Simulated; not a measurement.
**A computed series for AlP: response to strain**

The parent structure is AlP in the zinc blende structure (space group F-43m, No. 216).

```yaml
crystal:
  lattice:
    - [0.00000, 2.75388, 2.75388]
    - [2.75388, 0.00000, 2.75388]
    - [2.75388, 2.75388, 0.00000]
  atoms:
    - { symbol: P, position: [0.25000, 0.25000, 0.25000] }
    - { symbol: Al, position: [0.00000, 0.00000, 0.00000] }
```

Cartesian axes are those of the cell as printed.

Strains are applied to the cell and any free atomic positions relax; under biaxial strain the out-of-plane vector relaxes too; under stress the whole cell relaxes.

Levels (PAW): PBE (420 eV, no spin-orbit coupling); r2SCAN (500 eV, scalar-relativistic without spin-orbit coupling).

The base cell above is that of PBE; each level relaxes its own structures.

```json
[
 {"case": "biaxial strain −2.27 %, plane normal [001], relaxed out of plane", "band gap, PBE": "1.43 eV", "band gap, r2SCAN": "[?]"},
 {"case": "biaxial strain −2.45 %, plane normal [111], relaxed out of plane", "band gap, PBE": "1.40 eV", "band gap, r2SCAN": "1.69 eV"},
 {"case": "biaxial strain −0.96 %, plane normal [111], relaxed out of plane", "band gap, PBE": "1.56 eV", "band gap, r2SCAN": "[?]"},
 {"case": "isotropic strain +1.41 %", "band gap, PBE": "1.71 eV", "band gap, r2SCAN": "[?]"},
 {"case": "uniaxial strain ε_xx = −5.34 %", "band gap, PBE": "1.18 eV", "band gap, r2SCAN": "1.45 eV"},
 {"case": "uniaxial strain ε_yy = −2.10 %", "band gap, PBE": "1.46 eV", "band gap, r2SCAN": "[?]"},
 {"case": "uniaxial stress, 2 GPa tension along z", "band gap, PBE": "1.55 eV", "band gap, r2SCAN": "[?]"},
 {"case": "strain tensor (xx, yy, zz, yz, xz, xy) = (+0.42, −0.76, +0.18, +0.94, −1.23, +0.35) %", "band gap, PBE": "1.42 eV", "band gap, r2SCAN": "1.70 eV"},
 {"case": "strain tensor (xx, yy, zz, yz, xz, xy) = (+0.85, +0.83, −1.17, +0.52, −0.42, −1.16) %", "band gap, PBE": "1.47 eV", "band gap, r2SCAN": "1.75 eV"},
 {"case": "strain tensor (xx, yy, zz, yz, xz, xy) = (+0.51, −1.18, +3.42, +0.27, +0.52, +0.84) %", "band gap, PBE": "1.44 eV", "band gap, r2SCAN": "1.71 eV"},
 {"case": "tensor shear ε_xz = +1.71 %", "band gap, PBE": "1.43 eV", "band gap, r2SCAN": "1.71 eV"},
 {"case": "strain tensor (xx, yy, zz, yz, xz, xy) = (−0.44, −2.39, −1.50, +0.66, +0.74, −2.49) %", "band gap, PBE": "1.15 eV", "band gap, r2SCAN": "[?]"}
]
```

**Question.** Some entries are withheld; estimate them.

**Answer.** 
- biaxial strain −2.27 %, plane normal [001], relaxed out of plane, band gap, r2SCAN: 1.72 eV
- biaxial strain −0.96 %, plane normal [111], relaxed out of plane, band gap, r2SCAN: 1.85 eV
- isotropic strain +1.41 %, band gap, r2SCAN: 2.00 eV
- uniaxial strain ε_yy = −2.10 %, band gap, r2SCAN: 1.74 eV
- uniaxial stress, 2 GPa tension along z, band gap, r2SCAN: 1.85 eV
- strain tensor (xx, yy, zz, yz, xz, xy) = (−0.44, −2.39, −1.50, +0.66, +0.74, −2.49) %, band gap, r2SCAN: 1.42 eV

PBE lies below r2SCAN in every row, by roughly 0.3 eV. Near ties aside, they put the cases in the same order.

Beyond what the load breaks, stability against distortions was not tested.
